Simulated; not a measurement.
Worked calculations on one periodic cell of amorphous Ti₂₀O₃₉: Ti20O39, 59 atoms, volume 775.0 Å³, made by a melt-quench on the CHGNet potential and relaxed with DFT. O atoms were pushed apart under 1.9 Å during the dynamics, to hinder bonds among them. It is a model cell: composition and starting density were chosen by hand, and all elements were melted together. These are PBE, scalar-relativistic without spin-orbit coupling (plane waves to 420 eV, PAW) values and carry that method's errors. Sampling: a 2×2×2 Γ-centred mesh; Fermi-Dirac width 0.02 eV; no spin polarisation. Its volume was relaxed, its shape was free, and it stands at a mean pressure of 0.0 GPa with stress components up to 0.1 GPa; the relaxation ran on the zone centre alone. Its density went from a set 3.43 to 3.39 g/cm³. The cell is small and was quenched far faster than a real film, so it is one sample of the glass.

**Question.** Count formal charges (Ti +4, O -2). What does the count lead one to expect at the Fermi level, and what does the calculation give?

**Answer.** 20 × (+4) + 39 × (-2) = +2. 2 electrons are left on cation states, in cation-cation bonds, defect levels or the conduction band. On this mesh the highest filled and lowest empty level lie 0.12 eV apart, which parts defect or band states and needn't be the band gap.

The cell was scaled and its atoms relaxed again at each volume (the zone centre alone): 705.3 Å³, 7.58 GPa; 728.5 Å³, 5.11 GPa; 775.0 Å³, 0.01 GPa.

**Question.** Estimate the bulk modulus over this range from B = −dP/d ln V.

**Answer.** Between the ends: −(0.01 − 7.58) / ln(775.0/705.3) = 80 GPa, a mean over the range at 0 K with the atoms relaxed.
